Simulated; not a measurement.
A set of cells, compared by their Bader charge of N.

Cell A: a periodic cell of TiN (rock salt, Fm-3m) with two planar defects parallel to (310), composition Ti40N40, 28.5 Å² in cross-section and 29.2 Å long, its in-plane vectors held at the host's; metallic (partly filled levels) with PBE; spin state with PBE: run without spin, k-point mesh 5×3×1.
```xyz
80
Lattice="4.2470 0.0000 0.0000 0.0000 6.7151 0.0000 0.0000 0.0000 29.2457" Properties=species:S:1:pos:R:3 pbc="T T T"
Ti     0.3538     3.2317     2.3250
Ti     0.3535     4.6373     6.1472
N      0.3537     3.9674     4.1671
Ti     2.4777     5.0752     1.5571
Ti     2.4769     1.3696     2.9739
Ti     2.4771     6.6302     5.5072
Ti     2.4770     2.6118     6.8243
N      2.4773     5.2426    28.8090
N      2.4769     5.9958     3.4400
N      2.4769     1.9432     4.8479
Ti     2.4771     3.9680     4.2252
N      2.4768     3.2106     2.0765
N      2.4770     4.6445     6.1982
Ti     0.3538     5.1056    28.7838
Ti     0.3535     6.0803     3.4075
Ti     0.3534     1.9258     4.8989
N      0.3541     5.2037     1.5343
N      0.3537     1.2715     2.8184
N      0.3535     6.6418     5.5014
N      0.3535     2.6325     6.8826
Ti     0.3535     3.3118     8.8883
Ti     0.3535     4.5619    12.7363
N      0.3534     3.9849    10.8643
Ti     2.4770     5.3183     8.1837
Ti     2.4771     1.2888     9.5665
Ti     2.4769     6.5691    12.3085
Ti     2.4773     2.7015    13.3862
N      2.4770     0.6113     7.5318
N      2.4770     6.0001    10.2113
N      2.4773     1.9604    11.5451
Ti     2.4770     4.0021    10.8144
N      2.4770     3.2944     8.8291
N      2.4772     4.6597    12.8929
Ti     0.3534     0.6074     7.5251
Ti     0.3535     6.0180    10.2036
Ti     0.3536     1.9558    11.4900
N      0.3535     5.3137     8.1829
N      0.3535     1.2827     9.5116
N      0.3534     6.6478    12.2722
N      0.3534     2.7214    13.6288
Ti     0.3540     2.7373    16.9479
Ti     0.3543     1.3317    20.7700
N      0.3541     2.0017    18.7900
Ti     2.4772     0.8938    16.1800
Ti     2.4779     4.5994    17.5968
Ti     2.4778     6.0539    20.1300
Ti     2.4779     3.3572    21.4472
N      2.4776     0.7264    14.1862
N      2.4780    -0.0268    18.0629
N      2.4780     4.0258    19.4708
Ti     2.4777     2.0010    18.8480
N      2.4780     2.7584    16.6993
N      2.4779     1.3245    20.8210
Ti     0.3541     0.8635    14.1610
Ti     0.3544    -0.1113    18.0304
Ti     0.3544     4.0432    19.5217
N      0.3537     0.7653    16.1572
N      0.3542     4.6975    17.4412
N      0.3543     6.0424    20.1242
N      0.3544     3.3365    21.5055
Ti     0.3543     2.6572    23.5111
Ti     0.3544     1.4071    27.3591
N      0.3544     1.9841    25.4871
Ti     2.4779     0.6507    22.8065
Ti     2.4778     4.6803    24.1893
Ti     2.4780     6.1151    26.9313
Ti     2.4776     3.2675    28.0090
N      2.4779     5.3577    22.1547
N      2.4778    -0.0310    24.8342
N      2.4776     4.0086    26.1680
Ti     2.4779     1.9669    25.4373
N      2.4778     2.6746    23.4520
N      2.4776     1.3094    27.5158
Ti     0.3544     5.3617    22.1480
Ti     0.3543    -0.0490    24.8264
Ti     0.3542     4.0133    26.1129
N      0.3544     0.6553    22.8057
N      0.3543     4.6863    24.1344
N      0.3545     6.0363    26.8950
N      0.3545     3.2476    28.2517
```

Cell B: a periodic cell of TiN (rock salt, Fm-3m) with two planar defects parallel to (310), composition Ti39N40, 28.5 Å² in cross-section and 29.2 Å long, its in-plane vectors held at the host's; metallic (partly filled levels) with PBE; spin state with PBE: run without spin, k-point mesh 5×3×1.
```yaml
crystal:
  lattice:
    - [4.24703, 0.00000, 0.00001]
    - [0.00000, 6.71513, -0.01189]
    - [0.00010, -0.05197, 29.17747]
  atoms:
    - { symbol: Ti, position: [0.08324, 0.48314, 0.08012] }
    - { symbol: Ti, position: [0.08319, 0.69856, 0.21072] }
    - { symbol: N, position: [0.08348, 0.59429, 0.14309] }
    - { symbol: Ti, position: [0.58334, 0.75693, 0.05322] }
    - { symbol: Ti, position: [0.58333, 0.20654, 0.10213] }
    - { symbol: Ti, position: [0.58342, 0.99173, 0.18900] }
    - { symbol: Ti, position: [0.58340, 0.39800, 0.23465] }
    - { symbol: N, position: [0.58327, 0.77576, 0.98493] }
    - { symbol: N, position: [0.58326, 0.89572, 0.11824] }
    - { symbol: N, position: [0.58310, 0.29469, 0.16667] }
    - { symbol: Ti, position: [0.58338, 0.59537, 0.14491] }
    - { symbol: N, position: [0.58324, 0.48046, 0.07163] }
    - { symbol: N, position: [0.58324, 0.69685, 0.21236] }
    - { symbol: Ti, position: [0.08332, 0.75558, 0.98418] }
    - { symbol: Ti, position: [0.08322, 0.90806, 0.11646] }
    - { symbol: Ti, position: [0.08319, 0.28907, 0.16817] }
    - { symbol: N, position: [0.08336, 0.77758, 0.05242] }
    - { symbol: N, position: [0.08334, 0.19169, 0.09666] }
    - { symbol: N, position: [0.08337, 0.99464, 0.18872] }
    - { symbol: N, position: [0.08336, 0.39912, 0.23618] }
    - { symbol: Ti, position: [0.08323, 0.50281, 0.30497] }
    - { symbol: Ti, position: [0.08331, 0.70396, 0.43594] }
    - { symbol: N, position: [0.08337, 0.60326, 0.37258] }
    - { symbol: Ti, position: [0.58341, 0.79996, 0.27985] }
    - { symbol: Ti, position: [0.58338, 0.19629, 0.32860] }
    - { symbol: Ti, position: [0.58331, 0.00596, 0.42652] }
    - { symbol: Ti, position: [0.58332, 0.40911, 0.46152] }
    - { symbol: N, position: [0.58319, 0.09988, 0.25821] }
    - { symbol: N, position: [0.58326, 0.90280, 0.35000] }
    - { symbol: N, position: [0.58327, 0.30597, 0.39762] }
    - { symbol: Ti, position: [0.58334, 0.61175, 0.37045] }
    - { symbol: N, position: [0.58326, 0.49784, 0.30330] }
    - { symbol: N, position: [0.58327, 0.70840, 0.44163] }
    - { symbol: Ti, position: [0.08319, 0.09727, 0.25869] }
    - { symbol: Ti, position: [0.08328, 0.90658, 0.34802] }
    - { symbol: Ti, position: [0.08331, 0.29139, 0.39842] }
    - { symbol: N, position: [0.08344, 0.79746, 0.28006] }
    - { symbol: N, position: [0.08337, 0.20441, 0.32732] }
    - { symbol: N, position: [0.08333, 0.00035, 0.41708] }
    - { symbol: N, position: [0.08332, 0.43460, 0.46261] }
    - { symbol: Ti, position: [0.08329, 0.39304, 0.57740] }
    - { symbol: Ti, position: [0.08326, 0.18676, 0.70912] }
    - { symbol: N, position: [0.08334, 0.28973, 0.64130] }
    - { symbol: Ti, position: [0.58329, 0.12763, 0.54795] }
    - { symbol: Ti, position: [0.58331, 0.67631, 0.60054] }
    - { symbol: Ti, position: [0.58333, 0.89129, 0.68787] }
    - { symbol: Ti, position: [0.58334, 0.49128, 0.73230] }
    - { symbol: N, position: [0.58323, 0.13103, 0.48398] }
    - { symbol: N, position: [0.58327, 0.98561, 0.61617] }
    - { symbol: N, position: [0.58328, 0.58894, 0.66432] }
    - { symbol: Ti, position: [0.58331, 0.28549, 0.64313] }
    - { symbol: N, position: [0.58330, 0.40191, 0.56878] }
    - { symbol: N, position: [0.58328, 0.18773, 0.71108] }
    - { symbol: Ti, position: [0.08330, 0.97655, 0.61250] }
    - { symbol: Ti, position: [0.08328, 0.59345, 0.66713] }
    - { symbol: N, position: [0.08334, 0.11003, 0.55460] }
    - { symbol: N, position: [0.08332, 0.68763, 0.59566] }
    - { symbol: N, position: [0.08333, 0.89166, 0.68700] }
    - { symbol: N, position: [0.08333, 0.48733, 0.73448] }
    - { symbol: Ti, position: [0.08328, 0.38812, 0.80273] }
    - { symbol: Ti, position: [0.08332, 0.20331, 0.93529] }
    - { symbol: N, position: [0.08335, 0.28864, 0.87094] }
    - { symbol: Ti, position: [0.58336, 0.08903, 0.77884] }
    - { symbol: Ti, position: [0.58336, 0.68974, 0.82675] }
    - { symbol: Ti, position: [0.58333, 0.90377, 0.92069] }
    - { symbol: Ti, position: [0.58332, 0.48125, 0.95745] }
    - { symbol: N, position: [0.58328, 0.78895, 0.75681] }
    - { symbol: N, position: [0.58330, 0.98795, 0.84844] }
    - { symbol: N, position: [0.58328, 0.58967, 0.89430] }
    - { symbol: Ti, position: [0.58334, 0.28440, 0.86942] }
    - { symbol: N, position: [0.58330, 0.39067, 0.80127] }
    - { symbol: N, position: [0.58331, 0.18879, 0.94057] }
    - { symbol: Ti, position: [0.08327, 0.78938, 0.75687] }
    - { symbol: Ti, position: [0.08330, 0.98477, 0.84836] }
    - { symbol: Ti, position: [0.08332, 0.59066, 0.89258] }
    - { symbol: N, position: [0.08334, 0.08887, 0.77918] }
    - { symbol: N, position: [0.08334, 0.68911, 0.82485] }
    - { symbol: N, position: [0.08337, 0.89214, 0.91919] }
    - { symbol: N, position: [0.08335, 0.47808, 0.96576] }
```

Plane-wave PAW calculations with the program, its default PAW set, cutoff 420 eV. The structures are at rest with PBE, within the held lattices. Neutral cells; Fermi-Dirac smearing of at most 0.05 eV in the solids, energies taken to zero width. Larger cells are relaxed from a start prepared with the learned potential CHGNet, on a coarser mesh till forces fall under 0.03 eV/Å, which some starts already meet. The structures are the rest points that the relaxations reached, not proven lowest. Values are for these cell sizes. A dispersion term ran beside these levels; it doesn't touch the electrons. Electrons of density maxima off the nuclei are shared among the atoms. Mean over the atoms, with the range where they differ; positive means electrons lost.

Problem. What does PBE give for the Bader charge of N of each cell (e)?

Solution. 
| cell | PBE |
|---|---|
| A | -1.73 (-1.78 to -1.67) |
| B | -1.70 (-1.78 to -1.37) |

With PBE the value differs by no more than 0.03 e between the cells.
